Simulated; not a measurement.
**A computed series for MgO: alloy series**

Consider MgO in the rock salt structure (space group Fm-3m, No. 225).

```
MgO
1.0
    0.00000     2.10706     2.10706
    2.10706     0.00000     2.10706
    2.10706     2.10706     0.00000
O Mg
1 1
Direct
  0.00000   0.00000   0.00000
  0.50000   0.50000   0.50000
```

The other end (x = 1) is CaO in the rock salt structure (space group Fm-3m, No. 225): 13.54 Å³/atom, gap 3.54 eV.

Ca replaces a fraction x of Mg; each row is one arrangement (x, atoms in the cell, starting space group or random), fully relaxed.

Level of theory: PBEsol (PAW, scalar-relativistic without spin-orbit coupling).

Notes on the quantities. deviation of the volume from the linear: Vegard-type) interpolation; bowing parameter b of this ordering: Eg = [1−x] Eg[0] + x Eg[1] − b x [1−x]; gap character: in this cell's own zone, which can be folded.

| change | deviation of the volume from the linear | electron mass | bowing parameter b of this ordering | gap character |
|---|---|---|---|---|
| base | – | 0.34 mₑ (at Γ) | – | direct at Γ |
| x(Ca) = 0.25, 8 atoms, R-3m | -0.3 % | 0.36 mₑ (at Γ) | 0.3 eV | direct at Γ |
| x(Ca) = 0.25, 8 atoms, P4/mmm | +2.0 % | 0.33 mₑ (at Γ) | 3.5 eV | direct at Γ |
| x(Ca) = 0.5, 4 atoms, R-3m | -0.3 % | 0.36 mₑ (at Γ) | -1.1 eV | direct at Γ |
| x(Ca) = 0.5, 8 atoms, I4_1/amd | +1.3 % | 0.34 mₑ along c, 0.36 mₑ across (at Γ) | -0.1 eV | direct at Γ |
| x(Ca) = 0.5, 8 atoms, Pmmn | +0.5 % | – | -0.8 eV | direct at Γ |
| x(Ca) = 0.667, 6 atoms, Immm | +0.6 % | 0.42 mₑ along a, 1.5 mₑ along b, 0.56 mₑ along c (at X) | -0.9 eV | indirect, Γ → X |
| x(Ca) = 0.75, 8 atoms, Pm-3m | +1.5 % | 0.35 mₑ (at Γ) | 1.8 eV | direct at Γ |

These are small ordered cells, not random alloys; other orderings at the same x differ. Masses are band curvatures over ±0.01 Å⁻¹ around the edge. Stability against distortions was not tested. Labels are those of the standard path for the cell's own space group.
